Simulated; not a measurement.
Structures of equal composition on the (100) surface of silicon: 2 pairs of surface atoms bonded, Ge on all surface atoms, no caps; 2 pairs of surface atoms bonded, Ge on all atoms bonded under the surface atoms, no caps. The slabs share one bottom face, and each structure is named by its start. These are constructed structures in small cells; real faces may alloy, dewet or reconstruct in larger ones, and not all known structures of the face are among them. Slabs of 40 Si and Ge atoms a cell, Fermi-Dirac smearing of 0.025 eV. Bottom of the slabs: built like the top, H on every dangling bond, free. Relaxed from the named starts with such symmetry as they have, which keeps neighbouring pairs in a row alike, so the alternating tilt of pairs known from the ground state of clean Si(100) is left out and the gaps hold for pairs tilted alike; on meshes of like density; energies extrapolated to zero smearing; spin only where a row says so; no spin-orbit coupling, no U. Brackets mark spin-polarised runs, whose order is one that fits the cell. Where a second, spin-polarised start was run, the lower counts.

Calculation: PBE (plane waves to 420 eV, PAW).

Task: Order them by energy per 1x1 cell (lowest first) at the level PBE.

Result: 2 pairs of surface atoms bonded, Ge on all surface atoms, no caps (0.000 eV, gap 0.03 eV on the mesh, close to the smearing width), 2 pairs of surface atoms bonded, Ge on all atoms bonded under the surface atoms, no caps (0.256 eV, gap 0.46 eV on the mesh)
